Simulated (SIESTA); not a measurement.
Worked example: relaxation of cell and atoms of InCuS₂ (I-42d, 8 atoms in the cell) in SIESTA.

Method of the run: GGA PBE, numerical atomic orbitals DZP, PseudoDojo PBE standard norm-conserving potentials (rewritten from UPF to PSML) in SIESTA.

```xyz
8
Lattice="-2.7481 2.7481 5.5386 2.7481 -2.7481 5.5386 2.7481 2.7481 -5.5386" Properties=species:S:1:pos:R:3 pbc="T T T"
In     0.0000     0.0000     5.5386
In     2.7481     0.0000     2.7693
Cu     0.0000     2.7481     2.7693
Cu     0.0000     0.0000     0.0000
S      1.5323     1.3740     6.9233
S      4.1221     1.2157    -1.3847
S      1.2157     1.3740     1.3847
S     -1.3740     1.5323     4.1540
```

Reference input (self-consistent single point, DFT, GGA PBE, numerical atomic orbitals DZP, PseudoDojo PBE standard norm-conserving potentials (rewritten from UPF to PSML)): XC.functional = GGA; XC.authors = PBE; potentials = PseudoDojo PBE standard; PAO.BasisSize = DZP; PAO.EnergyShift = 0.01 Ry; MeshCutoff = 400 Ry; kgrid.MonkhorstPack = 5 5 5; OccupationFunction = MP; OccupationMPOrder = 0; ElectronicTemperature = 2320.9 K; MaxSCFIterations = 150; SCF.Mixer.Method = Pulay. This run's input differs from it in these lines:

```diff
@@ -49,2 +49,7 @@
 Diag.ParallelOverK           true
+MD.TypeOfRun                 Broyden
+MD.Steps                     40
+MD.MaxForceTol               0.02 eV/Ang
+MD.VariableCell              true
+MD.MaxStressTol              0.05 GPa
 WriteForces                  true
```

Output, abridged:

```
        iscf     Eharris(eV)        E_KS(eV)     FreeEng(eV)     dDmax    Ef(eV) dHmax(eV)
   scf:    1   -13152.798264   -14481.619428   -14481.810701  1.393044  1.236789128.071438
   scf:    2   -14786.031833   -15081.540741   -15081.540741  2.110021 -3.862961 42.241326
   scf:    3   -15132.512655   -15108.740403   -15108.740403  0.277537 -3.831225 28.319949
   scf:    4   -15142.404294   -15130.771876   -15130.771902  0.514909 -3.322590  4.688958
   scf:    5   -15131.093950   -15131.504625   -15131.507251  0.108226 -3.037500  2.090863
   [... 5 lines left out ...]
   scf:   11   -15131.653857   -15131.653638   -15131.655074  0.002043 -3.167453  0.001575
   scf:   12   -15131.653628   -15131.653633   -15131.655074  0.000070 -3.167357  0.003779
   scf:   13   -15131.653642   -15131.653639   -15131.655073  0.000114 -3.168065  0.004640
   scf:   14   -15131.653633   -15131.653636   -15131.655074  0.000074 -3.167867  0.000056
SCF Convergence by DM+H criterion
max |DM_out - DM_in|         :     0.0000740697
max |H_out - H_in|      (eV) :     0.0000561101
SCF cycle converged after 14 iterations

Using DM_out to compute the final energy and forces

siesta: E_KS(eV) =           -15131.6536

siesta: E_KS - E_eggbox =    -15131.6536

siesta: Atomic forces (eV/Ang):
     1   -0.000832   -0.001492    0.000240
     2   -0.001492   -0.000832    0.000240
     3   -0.001696   -0.001793    0.001249
     4   -0.001793   -0.001695    0.001249
     5    0.189517    0.001639   -0.001521
     6    0.001183   -0.186523   -0.000731
     7   -0.186523    0.001183   -0.000731
     8    0.001639    0.189517   -0.001521
   Tot    0.000003    0.000003   -0.001528
   Max    0.189517
   Res    0.076771    sqrt( Sum f_i^2 / 3N )
   Max    0.189517    constrained

   [... lines left out ...]
siesta: Pressure (static):         32.00337064  kBar
siesta: Pressure (total):         32.00337064  kBar
No target stress found, assuming hydrostatic MD.TargetPressure.
Target stress (kBar)
outcell: Cell volume (Ang**3)        :    174.1483
        iscf     Eharris(eV)        E_KS(eV)     FreeEng(eV)     dDmax    Ef(eV) dHmax(eV)
siesta: Pressure (static):         -0.17904119  kBar
siesta: Pressure (total):         -0.17904119  kBar
outcell: Cell volume (Ang**3)        :    174.1483
siesta: FreeEng =    -15131.728834
   [... lines left out ...]
siesta:     0.000256   -0.000199   -0.000007
siesta:    -0.000199    0.000256   -0.000007
siesta:    -0.000007   -0.000007   -0.000177

siesta: Cell volume =        174.148291 Ang**3

siesta: Pressure (static):
siesta:                Solid            Molecule  Units
siesta:          -0.00000122         -0.00000170  Ry/Bohr**3
siesta:          -0.00011175         -0.00015638  eV/Ang**3
siesta:          -0.17904119         -0.25054917  kBar
```

The run converged. 

Summary of the result:
Free energy E − TS: -15131.7288 eV
Top of the valence band (on the code's own zero): -3.50 eV
Gap on the k-point mesh: 0.19 eV
Pressure: -0.02 GPa
Largest force (vector length): 0.015 eV/Å
Final cell: a = b = 6.896 Å, c = 6.907 Å, α = β = 132.68°, γ = 69.20° (symmetry was not imposed; in I-42d the three lengths of this primitive cell are equal, and their small difference here is a residue within the stress tolerance, not a real distortion)
Final volume per atom: 21.77 Å³
Relaxation steps: 9

The starting cell comes from a database of computed structures (which also holds hypothetical and non-ambient phases and stackings), without a prior relaxation at this level. Its lattice was rescaled by a random factor within 2.5 % of one. Spin polarisation is off. Values carry the incompleteness of an atom-centred basis.

Cost on one core of a shared machine: roughly 5 min.
